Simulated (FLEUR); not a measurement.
## Short convergence ladders for InN (R3m, 2 atoms in the cell)

```xyz
2
Lattice="0.0000 2.4775 2.4775 2.4775 0.0000 2.4775 2.4775 2.4775 0.0000" Properties=species:S:1:pos:R:3 pbc="T T T"
In     0.0289     0.0289     0.0289
N      1.2388     1.2388     1.2388
```

Base method: FLEUR with LDA (Perdew-Zunger), all-electron FLAPW (FLEUR), scalar-relativistic valence.

Base settings: Kmax = 4.5 1/bohr; GmaxXC = 15.8 1/bohr; xcFunctional = pz; jspins = 1; l_soc = F; mode = hist; fermiSmearingEnergy = 0.00073499 Htr; mesh (inpgen div1-3) = 3 3 3; inpgen gamma flag = false; Gmax = 15.8 1/bohr.

**The density cutoff**

Moved along: GmaxXC.

The second cell is the first with its lattice scaled by 0.98.

The mesh stays at the base's, so the ladder's end is converged at best in this setting alone.

Only quantities that move along the ladder and can be compared are tabulated.

```csv
Gmax,free energy less the last step's (meV/atom),energy of the compressed cell less the first (meV/atom)
9 1/bohr,4.54,27.36
10.1 1/bohr,5.29,27.18
11 1/bohr,0.51,27.72
12.7 1/bohr,-0.86,27.61
14.2 1/bohr,0.33,27.55
15.6 1/bohr,-0.01,27.56
15.8 1/bohr,-0.02,27.54
18 1/bohr,0.00,27.55
```

Coarsest Gmax that holds the free energy within 1 meV/atom of the last step, with all finer ones: 11 1/bohr; the step before is off by 5.3 meV/atom.

The energy difference between the two cells stays within 1 meV/atom of the last step's from 9 1/bohr on, the total only from 11 1/bohr on: much of the error is common to both cells and cancels.

**The setting Gmax**

Moved along: GmaxXC.

The mesh stays at the base's, so the ladder's end is converged at best in this setting alone.

Only quantities that move along the ladder and can be compared are tabulated.

| Gmax | free energy less the last step's (meV/atom) |
|---|---|
| 9.9 1/bohr | 5.42 |
| 11.2 1/bohr | 0.10 |
| 13.5 1/bohr | 0.06 |
| 15.8 1/bohr | -0.01 |
| 20.2 1/bohr | 0.01 |
| 22.5 1/bohr | 0.00 |

Coarsest Gmax that holds the free energy within 5 meV/atom of the last step, with all finer ones: 11.2 1/bohr; the step before is off by 5.4 meV/atom.

On the base run: the starting cell has typed, rounded lattice constants, without a prior relaxation at this level. Its lattice was rescaled by up to half a per cent. One atom was moved a little off its site on purpose. Values depend on the basis (sphere radii, cutoffs, local orbitals), which need not be converged. No gap is read from this output.
